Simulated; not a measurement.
Start of a relaxation of (GaAs)1/(CuI)19 zinc blende (110) superlattice on CuI:

```yaml
crystal:
  lattice:
    - [4.29921, 0.00000, 0.00000]
    - [0.00000, 6.08000, 0.00000]
    - [0.00000, 0.00000, 42.79375]
  atoms:
    - { symbol: Ga, position: [0.00000, 0.00000, 0.00000] }
    - { symbol: As, position: [0.50000, 0.25000, 0.00000] }
    - { symbol: Cu, position: [0.50000, 0.50000, 0.04791] }
    - { symbol: I, position: [0.00000, 0.75000, 0.04791] }
    - { symbol: Cu, position: [0.00000, 0.00000, 0.09815] }
    - { symbol: I, position: [0.50000, 0.25000, 0.09815] }
    - { symbol: Cu, position: [0.50000, 0.50000, 0.14838] }
    - { symbol: I, position: [0.00000, 0.75000, 0.14838] }
    - { symbol: Cu, position: [0.00000, 0.00000, 0.19861] }
    - { symbol: I, position: [0.50000, 0.25000, 0.19861] }
    - { symbol: Cu, position: [0.50000, 0.50000, 0.24884] }
    - { symbol: I, position: [0.00000, 0.75000, 0.24884] }
    - { symbol: Cu, position: [0.00000, 0.00000, 0.29907] }
    - { symbol: I, position: [0.50000, 0.25000, 0.29907] }
    - { symbol: Cu, position: [0.50000, 0.50000, 0.34930] }
    - { symbol: I, position: [0.00000, 0.75000, 0.34930] }
    - { symbol: Cu, position: [0.00000, 0.00000, 0.39954] }
    - { symbol: I, position: [0.50000, 0.25000, 0.39954] }
    - { symbol: Cu, position: [0.50000, 0.50000, 0.44977] }
    - { symbol: I, position: [0.00000, 0.75000, 0.44977] }
    - { symbol: Cu, position: [0.00000, 0.00000, 0.50000] }
    - { symbol: I, position: [0.50000, 0.25000, 0.50000] }
    - { symbol: Cu, position: [0.50000, 0.50000, 0.55023] }
    - { symbol: I, position: [0.00000, 0.75000, 0.55023] }
    - { symbol: Cu, position: [0.00000, 0.00000, 0.60046] }
    - { symbol: I, position: [0.50000, 0.25000, 0.60046] }
    - { symbol: Cu, position: [0.50000, 0.50000, 0.65070] }
    - { symbol: I, position: [0.00000, 0.75000, 0.65070] }
    - { symbol: Cu, position: [0.00000, 0.00000, 0.70093] }
    - { symbol: I, position: [0.50000, 0.25000, 0.70093] }
    - { symbol: Cu, position: [0.50000, 0.50000, 0.75116] }
    - { symbol: I, position: [0.00000, 0.75000, 0.75116] }
    - { symbol: Cu, position: [0.00000, 0.00000, 0.80139] }
    - { symbol: I, position: [0.50000, 0.25000, 0.80139] }
    - { symbol: Cu, position: [0.50000, 0.50000, 0.85162] }
    - { symbol: I, position: [0.00000, 0.75000, 0.85162] }
    - { symbol: Cu, position: [0.00000, 0.00000, 0.90185] }
    - { symbol: I, position: [0.50000, 0.25000, 0.90185] }
    - { symbol: Cu, position: [0.50000, 0.50000, 0.95209] }
    - { symbol: I, position: [0.00000, 0.75000, 0.95209] }
```

Method: PBE (plane waves to 420 eV, PAW). No spin–orbit coupling. Its k-point mesh 7×5×1, Fermi–Dirac width 0.01 eV.

Held fixed: cell quantities a, b, angles; free forces relaxed under 0.02 eV/Å.

Task: What does it relax into, and how much energy is released?

Result: The energy falls by 0.858 eV, and the end has space group Pmm2, which the start had and the run cannot lower.

```yaml
crystal:
  lattice:
    - [4.29921, 0.00000, 0.00000]
    - [0.00000, 6.08000, 0.00000]
    - [0.00000, 0.00000, 42.99839]
  atoms:
    - { symbol: Ga, position: [0.00000, 0.06170, 0.00000] }
    - { symbol: As, position: [0.50000, 0.26693, 0.00000] }
    - { symbol: Cu, position: [0.50000, 0.47259, 0.04598] }
    - { symbol: I, position: [0.00000, 0.74271, 0.05048] }
    - { symbol: Cu, position: [0.00000, 0.00012, 0.10000] }
    - { symbol: I, position: [0.50000, 0.25027, 0.10002] }
    - { symbol: Cu, position: [0.50000, 0.49876, 0.15004] }
    - { symbol: I, position: [0.00000, 0.74943, 0.14998] }
    - { symbol: Cu, position: [0.00000, 0.99952, 0.19998] }
    - { symbol: I, position: [0.50000, 0.24951, 0.20009] }
    - { symbol: Cu, position: [0.50000, 0.49966, 0.25005] }
    - { symbol: I, position: [0.00000, 0.74968, 0.25001] }
    - { symbol: Cu, position: [0.00000, 0.99971, 0.29999] }
    - { symbol: I, position: [0.50000, 0.24973, 0.30004] }
    - { symbol: Cu, position: [0.50000, 0.49981, 0.35001] }
    - { symbol: I, position: [0.00000, 0.74983, 0.35001] }
    - { symbol: Cu, position: [0.00000, 0.99983, 0.40000] }
    - { symbol: I, position: [0.50000, 0.24986, 0.40001] }
    - { symbol: Cu, position: [0.50000, 0.49987, 0.45000] }
    - { symbol: I, position: [0.00000, 0.74990, 0.45000] }
    - { symbol: Cu, position: [0.00000, 0.99987, 0.50000] }
    - { symbol: I, position: [0.50000, 0.24991, 0.50000] }
    - { symbol: Cu, position: [0.50000, 0.49987, 0.55000] }
    - { symbol: I, position: [0.00000, 0.74990, 0.55000] }
    - { symbol: Cu, position: [0.00000, 0.99983, 0.60000] }
    - { symbol: I, position: [0.50000, 0.24986, 0.59999] }
    - { symbol: Cu, position: [0.50000, 0.49981, 0.64999] }
    - { symbol: I, position: [0.00000, 0.74983, 0.64999] }
    - { symbol: Cu, position: [0.00000, 0.99971, 0.70001] }
    - { symbol: I, position: [0.50000, 0.24973, 0.69996] }
    - { symbol: Cu, position: [0.50000, 0.49966, 0.74995] }
    - { symbol: I, position: [0.00000, 0.74968, 0.74999] }
    - { symbol: Cu, position: [0.00000, 0.99952, 0.80002] }
    - { symbol: I, position: [0.50000, 0.24951, 0.79991] }
    - { symbol: Cu, position: [0.50000, 0.49876, 0.84996] }
    - { symbol: I, position: [0.00000, 0.74943, 0.85002] }
    - { symbol: Cu, position: [0.00000, 0.00012, 0.90000] }
    - { symbol: I, position: [0.50000, 0.25027, 0.89998] }
    - { symbol: Cu, position: [0.50000, 0.47259, 0.95402] }
    - { symbol: I, position: [0.00000, 0.74271, 0.94952] }
```
